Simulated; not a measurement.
The starting structures come from a database of crystals and need not be the phases stable at ambient conditions.

 Where the default PAW files enter, the runs use the earlier of the program's two default sets.

Consider the following.

```
CELL_PARAMETERS angstrom
      3.88603     0.00000     0.00000
     -1.94302     3.36540     0.00000
      1.94301     1.12180     6.43081
ATOMIC_POSITIONS crystal
  Ga 0.12926 0.56463 0.30611
  Ga 0.87074 0.43537 0.69389
  P  0.88523 0.94261 0.17216
  P  0.11477 0.05739 0.82784
```

Space group of this cell: R-3m. The cell is taken as given; by r2SCAN its mean pressure is -2.3 GPa.

Level of theory: r2SCAN (plane waves, PAW).

The current runs along the normal of the first two printed vectors; no spin-orbit coupling. Scaled by the factor s: the length along the current (ions clamped). Meshes 10×10×10 and 12×12 across the current in all rows.

```csv
s,mean pressure (GPa),slowest mid-gap decay constant κ (1/Å)
0.97,0.4,?
1.00,-2.3,0.095
1.03,-4.4,0.077
```

**Question.** Take the slope of the slowest mid-gap decay constant κ against ln s from the two given rows, extrapolate to s = 0.97, and say what the run there gives.

**Answer.** Slope = (0.077 − 0.095) / ln 1.03 = -0.609 1/Å. The line gives 0.095 + (-0.609) × ln 0.97 = 0.114 1/Å. The run gives 0.112 1/Å, 0.002 1/Å under the line, 8 % of the predicted step.
